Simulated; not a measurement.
Results of r²SCAN (plane waves, PAW) for HgI2 (P4₂/nmc, No. 137, 24 atoms in the cell; start mp-568742).

Numerical settings: plane-wave cutoff 500 eV, 6×6×4 k mesh (along the axes of the cell as run), Fermi–Dirac smearing 0.05 eV, scalar-relativistic PAW data made under PBE.

Cell (relaxed at this level):

```xyz
24
Lattice="8.9959 0.0000 0.0000 0.0000 8.9959 0.0000 0.0000 0.0000 12.8060" Properties=species:S:1:pos:R:3 pbc="T T T"
Hg     2.2565     4.4979    11.2403
Hg     0.0000     6.7545     4.8373
Hg     6.7393     4.4979    11.2403
Hg     0.0000     2.2414     4.8373
Hg     6.7545     0.0000     7.9688
Hg     4.4979     6.7393     1.5658
Hg     2.2414     0.0000     7.9688
Hg     4.4979     2.2565     1.5658
I      0.0000     0.0000     9.7033
I      4.4979     4.4979     3.3002
I      4.4979     4.4979     9.5058
I      0.0000     0.0000     3.1028
I      4.4979     0.0000     3.2968
I      4.4979     0.0000     9.6999
I      0.0000     4.4979     3.1062
I      0.0000     4.4979     9.5092
I      2.1432     6.8526     0.0000
I      6.6411     6.6411     6.4030
I      6.8526     2.1432     0.0000
I      2.3547     2.3547     6.4030
I      2.3547     6.6411     6.4030
I      6.8526     6.8526     0.0000
I      6.6411     2.3547     6.4030
I      2.1432     2.1432     0.0000
```

**Question.** What does this level give for the band gap?

**Answer.** 
- band gap = 1.72 eV (on the SCF k mesh)

Note: the relaxation could not lower the start's symmetry, so the cell can be a saddle point above a distorted one.

Spin–orbit coupling is not included; with these elements it can move the gap by several tenths of an eV or more.

A start named mp-… is a Materials Project structure, which need not be a measured phase.
